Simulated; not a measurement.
**GaCl3 adsorbed on different surfaces**

Method: PBE-D3(BJ) (plane waves to 420 eV, PAW). Energies are static, against the free molecule and the relaxed surface, one molecule a surface cell, each from one prepared geometry; negative means bound. Cells are small and meshes coarse, so shifts of a tenth of an eV are possible. Spin was allowed only where an open shell was expected (on metallic slabs mostly not); no spin-orbit coupling or Hubbard U.

```csv
surface,adsorption energy (eV),of which D3 dispersion (eV)
beta-cristobalite SiO2(100) with geminal silanols,-1.36,-0.47
Si(111):H with two OH,-1.11,-0.54
beta-cristobalite SiO2(111) with single silanols,-1.24,-0.45
C(111):H,-0.44,-0.50
```

Task: By what factor does the residence time at 473 K on the strongest binder exceed that on the weakest, for equal prefactors?

Result: Residence times go as exp(-E_ads / kT) with kT = 0.0408 eV, so the ratio is exp((1.36 - 0.44) / 0.0408) = about 10^9.8, for beta-cristobalite SiO2(100) with geminal silanols over C(111):H.

Here GaCl3 is the monomer. The cristobalite slab is an idealised model of a hydroxylated silica surface, not a relaxed bulk phase.
